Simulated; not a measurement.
Consider the formation energy of ReB2 (P6₃/mmc) from the elements. Reaction: 2 B (R-3m) + Re (hcp) → ReB2 (P6₃/mmc). Negative: the products are lower in energy. The value is per atom of the solid.

ReB2 (P6₃/mmc), 6 atoms in the cell; spin state with PBE: run without spin, k-point mesh 18×18×6 on the run's own vectors.
```cif
data_B4Re2
_chemical_formula_sum 'Re2 B4'
_space_group_name_H-M_alt 'P63/mmc'
_space_group_IT_number 194
_space_group_name_Hall '-P 6c 2c'
_cell_length_a 2.91009
_cell_length_b 2.91009
_cell_length_c 7.49672
_cell_angle_alpha 90.000
_cell_angle_beta 90.000
_cell_angle_gamma 120.000
loop_
_atom_site_label
_atom_site_type_symbol
_atom_site_symmetry_multiplicity
_atom_site_Wyckoff_symbol
_atom_site_fract_x
_atom_site_fract_y
_atom_site_fract_z
_atom_site_occupancy
Re1 Re 2 c 0.33333 0.66667 0.25000 1
B1 B 4 f 0.66667 0.33333 0.04762 1
```

B (R-3m), 12 atoms in the cell, k-point mesh 8×8×8 on the run's own vectors. Conventional cell: a = b = 4.8984 Å, c = 12.5457 Å, α = β = 90.00°, γ = 120.00°.

Re (hcp, P6₃/mmc), 2 atoms in the cell; spin state with PBE: run without spin, k-point mesh 24×24×14 on the run's own vectors. Conventional cell: a = b = 2.7765 Å, c = 4.4808 Å, α = β = 90.00°, γ = 120.00°.

Computed with an electronic-structure code (plane waves, PAW), its PAW set soft_1, cutoff 500 eV. The structures are at rest with PBE; other levels are single points on them. Neutral cells; Fermi-Dirac smearing of at most 0.10 eV in the solids, energies taken to zero width. The lattices are those relaxed with PBE, so at other levels the solids can be strained. A dispersion term (D3(BJ), or D4 for r2SCAN) was computed beside these levels and is taken off wherever the name lacks it. Space groups of crystals are read within 0.01 Å. Nuclei at rest; no vibrational terms. Cells are local rest points, mostly with their start's symmetry. The runs are scalar-relativistic, without spin-orbit coupling.

Task: What is the computed value (r2SCAN)?

Result: -0.46 eV/atom, for 2 B (R-3m) + Re (hcp) → ReB2 (P6₃/mmc).

The program is a code for electronic structure.
